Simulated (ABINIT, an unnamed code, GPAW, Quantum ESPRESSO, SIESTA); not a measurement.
# One structure in several programs: SrMg₂ (Fd-3m, 6 atoms in the cell)

Self-consistent single point.

```yaml
crystal:
  lattice:
    - [0.00000, 4.54476, 4.54476]
    - [4.54476, 0.00000, 4.54476]
    - [4.54476, 4.54476, 0.00000]
  atoms:
    - { symbol: Sr, position: [0.50000, 0.50000, 0.50000] }
    - { symbol: Sr, position: [0.75000, 0.75000, 0.75000] }
    - { symbol: Mg, position: [0.12500, 0.12500, 0.62500] }
    - { symbol: Mg, position: [0.12500, 0.62500, 0.12500] }
    - { symbol: Mg, position: [0.12500, 0.12500, 0.12500] }
    - { symbol: Mg, position: [0.62500, 0.12500, 0.12500] }
```

All programs got the same cell, k-point mesh and kind of occupations (in the unnamed code's words: kpoints.mp_grid.grid = 4 4 4; scf.occupations.method = gaussian; scf.occupations.width = 0.0037 Ry); potentials, basis and cutoffs are each program's usual ones.

| code | model | pressure (GPa) | k-points | cutoff |
|---|---|---|---|---|
| ABINIT | PBEsol, norm-conserving pseudopotentials (PseudoDojo nc-sr-04 PBEsol standard) | -0.68 | 8 | 1143 eV |
| GPAW | PBEsol, GPAW PAW datasets PBEsol (made by gpaw-setup) | -0.61 | 8 | 850 eV |
| SIESTA | GGA PBEsol, numerical atomic orbitals DZP, PseudoDojo PBEsol standard norm-conserving potentials (rewritten from UPF to PSML) | 2.98 | 44 | grid 300 Ry |
| unnamed code | PBEsol, PAW files made with PBE | -0.68 | 8 | 30.9 Ry |
| Quantum ESPRESSO | PBEsol, PseudoDojo standard norm-conserving (PBESOL) pseudopotentials | -0.68 | 8 | 85 Ry |

The spread over the programs that give each value: pressure within 3.66 GPa.

The starting cell comes from a database of computed structures (which also holds hypothetical and non-ambient phases and stackings), without a prior relaxation at this level.

Q: Why do the programs differ, and what cannot be compared?

A: Differences of this kind can come from the potentials, where these differ, and from what each basis and cutoff leave unconverged. The zero of total energies and Fermi levels follows the potentials and each program's conventions, so they are not compared here. SIESTA uses small atom-centred bases, whose incompleteness enters pressures, forces and empty levels differently from a plane-wave cutoff. The unnamed code's pressure is given at a fixed set of plane waves, as the other plane-wave codes print theirs. The unnamed code's smearing width was typed in Ry to four decimals, so it matches the others to a few per cent. The programs reduce the same mesh by symmetry to different extents, which changes the work and not the result. In the pressure, SIESTA (by 3.66) lies more than 1 GPa from the median of the plane-wave programs.

Left out of this page: CP2K (unsound by tests on forces, stress, charge or solver warnings); Elk and FLEUR (not drawn, or without a comparable value).

The unnamed code is an electronic-structure program.

Keys are those of the unnamed code.
